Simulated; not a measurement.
Take SiS2 (space group Ibam, No. 72; a = 5.8031 Å, b = 9.8918 Å, c = 5.5455 Å; made of chains) as the base.

The other end (x = 1) is CS₂ (space group Ibam, No. 72; a hypothetical phase, not in the database extracts checked; made of chains): 20.32 Å³/atom, gap 1.63 eV; this end may not be an ambient phase.

Computed with DFT with r2SCAN, PAW potentials and a 500 eV plane-wave cutoff, no SOC.

Before the change:

| Property | Result |
|---|---|
| Band gap | 3.31 eV |
| Shortest interatomic distance | 213.4 pm |

Perturbation: C replaces 50.0 % of the Si, ordered in a cell of 12 atoms (starting symmetry Pban) and fully relaxed.

Tabulated Pauling electronegativity and covalent radius: Si 1.90, 1.11 Å; C 2.55, 0.76 Å.

Starting cell:

```yaml
crystal:
  lattice:
    - [0.00000, 0.00000, -5.32037]
    - [-5.56748, 0.00000, 0.00000]
    - [0.00000, 9.49023, 0.00000]
  atoms:
    - { symbol: S, position: [0.50000, 0.69967, 0.38521] }
    - { symbol: S, position: [0.00000, 0.19967, 0.88521] }
    - { symbol: S, position: [0.50000, 0.80033, 0.88521] }
    - { symbol: S, position: [0.00000, 0.30033, 0.38521] }
    - { symbol: S, position: [0.00000, 0.69967, 0.61479] }
    - { symbol: S, position: [0.50000, 0.19967, 0.11479] }
    - { symbol: S, position: [0.00000, 0.80033, 0.11479] }
    - { symbol: S, position: [0.50000, 0.30033, 0.61479] }
    - { symbol: Si, position: [0.25000, 0.00000, 0.00000] }
    - { symbol: C, position: [0.75000, 0.50000, 0.50000] }
    - { symbol: C, position: [0.75000, 0.00000, 0.00000] }
    - { symbol: Si, position: [0.25000, 0.50000, 0.50000] }
```

Q: What happens to the mixing energy, band gap and shortest interatomic distance?

A: The mixing energy amounts to +89 meV/atom (against an end that may be hypothetical); the band gap shrinks by 0.94 eV (3.31 eV → 2.37 eV); the shortest interatomic distance shrinks by 28.3 pm (213.4 pm → 185.1 pm).

Each cell is one ordered arrangement of few atoms, which overstates ordering effects compared with a random alloy. Whether these cells are dynamically stable was not tested. No dispersion term is included, though the crystal is made of layers, chains or molecules, so its spacings can come out too wide.
